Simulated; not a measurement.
Input and output of a self-consistent single point for ScCrC2 (P3m1, 8 atoms in the cell) (unnamed code).

Method: PBEsol, default PAW files made with PBE (plane waves; the unnamed code).

The change in words: lattice scaled by 0.98; kpoints.mp_grid.grid: 12 12 4 → 7 7 3; scf.occupations.width: 0.1 eV → 0.05 eV. Reference geometry:
```
CELL_PARAMETERS angstrom
      3.25612     0.00000     0.00000
     -1.62806     2.81988     0.00000
      0.00000     0.00000     9.03793
ATOMIC_POSITIONS crystal
  Sc 0.00000 0.00000 0.50553
  Sc 0.00000 0.00000 0.00000
  Cr 0.33333 0.66667 0.25000
  Cr 0.66667 0.33333 0.75000
  C  0.33333 0.66667 0.83426
  C  0.66667 0.33333 0.16574
  C  0.66667 0.33333 0.33426
  C  0.33333 0.66667 0.66574
```

Reference input (self-consistent single point, DFT, PBEsol, plane waves, default PAW files made with PBE): basis.ecutwfc = 420 eV; kpoints.mp_grid.grid = 12 12 4; hamiltonian.xc = pbesol; hamiltonian.pseudopotentials = {kind: paw} (the program's default PAW files); scf.occupations.method = fermi_dirac; scf.occupations.width = 0.1 eV. This run's input differs from it in these lines:

Unnamed-code input:
```diff
@@ -2,5 +2,5 @@
   lattice:
-    - [3.256119, 0.000000, 0.000000]
-    - [-1.628060, 2.819882, 0.000000]
-    - [0.000000, 0.000000, 9.037933]
+    - [3.190997, 0.000000, 0.000000]
+    - [-1.595499, 2.763484, 0.000000]
+    - [0.000000, 0.000000, 8.857174]
   atoms:
@@ -18,3 +18,3 @@
   mp_grid:
-    grid: [12, 12, 4]
+    grid: [7, 7, 3]
 hamiltonian:
@@ -26,3 +26,3 @@
     method: fermi_dirac
-    width: 0.1
+    width: 0.05
 output:
```

Output, abridged:

```
SCF iter   1: F=—  HF=-11911.345192 eV  |F-HF|=—  |Δ(HF+E_count)|=         —  Δρ=1.52e-2  dr2=2.32e-1  ethr=1.77e-3  ⟨swp⟩=4.5  Hψ=2805  notcnv=0
all-band conjugate gradients solve this SCF's bands
preconditioner: auto → Kerker (q_TF=auto, 2.653 Å⁻¹)
SCF iter   2: F=—  HF=-11911.303046 eV  |F-HF|=—  |Δ(HF+E_count)|=   4.21e-2  Δρ=6.94e-3  dr2=4.92e-2  ethr=3.52e-4  ⟨swp⟩=2.0  Hψ=1100  notcnv=0  defer=6
   [... lines left out ...]
SCF iter   4: F=—  HF=-11911.291323 eV  |F-HF|=—  |Δ(HF+E_count)|=   1.47e-4  Δρ=6.05e-4  dr2=3.16e-4  ethr=2.30e-6  ⟨swp⟩=2.0  Hψ=1089  notcnv=0  defer=6
SCF iter   5: F=—  HF=-11911.291295 eV  |F-HF|=—  |Δ(HF+E_count)|=   2.79e-5  Δρ=1.30e-4  dr2=1.33e-5  ethr=4.78e-7  ⟨swp⟩=2.0  Hψ=944  notcnv=0  defer=6
SCF iter   6: F=—  HF=-11911.291352 eV  |F-HF|=—  |Δ(HF+E_count)|=   5.75e-5  Δρ=2.83e-5  dr2=1.01e-6  ethr=2.01e-8  ⟨swp⟩=2.2  Hψ=1053  notcnv=0  defer=6
SCF iter   7: F=-11911.291352 eV  HF=-11911.291352 eV  |F-HF|=2.36e-8  |Δ(HF+E_count)|=   7.37e-8  Δρ=7.53e-6  dr2=3.74e-8  ethr=1.52e-10  ⟨swp⟩=6.3  Hψ=2943  notcnv=0
SCF 1 converged in 7 iterations: F = -11911.291352 eV  dr2 = 3.74e-8
Free energy (F): -11911.291352 eV
Internal energy: -11911.255346 eV  (E = F + TS)
E sigma→0 (E₀):  -11911.273349 eV
Entropy (-TS):   -0.036006 eV (-4.501 meV/atom)
Fermi energy:    15.896877 eV
--- Forces (eV/Å), atoms counted from 1 ---
  atom   1  Sc     0.00000000    -0.00000000    -0.74223633
  atom   2  Sc    -0.00000000     0.00000000     0.05829790
  atom   3  Cr     0.00000000     0.00000000     0.21531441
  atom   4  Cr    -0.00000000     0.00000000     0.23469302
  atom   5  C     -0.00000000     0.00000000     0.54858826
  atom   6  C      0.00000000    -0.00000000    -0.55272177
  atom   7  C      0.00000000     0.00000000     0.65572673
  atom   8  C     -0.00000000    -0.00000000    -0.41766242
--- Stress (GPa, compression-positive) ---
        8.074390       0.000000      -0.000000
        0.000000       8.074390       0.000000
       -0.000000       0.000000       8.217326
  P = ⅓ Tr σ = 8.1220 GPa (81.220 kbar)
  The stress holds the Pulay correction. Without it, at fixed plane waves, as pw.x and ABINIT print it: P = 7.8069 GPa
```

The run converged in 7 iterations. Against the reference run the free energy goes up by 11.3 meV/atom, the pressure goes from -7.11 to 8.12 GPa and the largest force goes from 0.634 to 0.742 eV/Å. The rise in free energy isn't the cost of compression alone: much of it comes from the narrower smearing, with which the −TS term goes from -0.131 to -0.036 eV per cell. The coarser k-mesh shifts the energy too. The work of compression itself is small here, as the pressure passes from negative to positive by similar amounts, so the rise is no measure of stiffness.

The starting cell comes from a database of computed structures (which also holds hypothetical and non-ambient phases and stackings), without a prior relaxation at this level. Its lattice was rescaled by up to half a per cent. One atom was moved a little off its site on purpose. For this run, on top of that: lattice scaled by 0.98. Spin polarisation is off. With a pressure of about 8 GPa the cell is away from its equilibrium volume at this level. The unnamed code's pressure includes its estimate of the finite-basis (Pulay) stress.
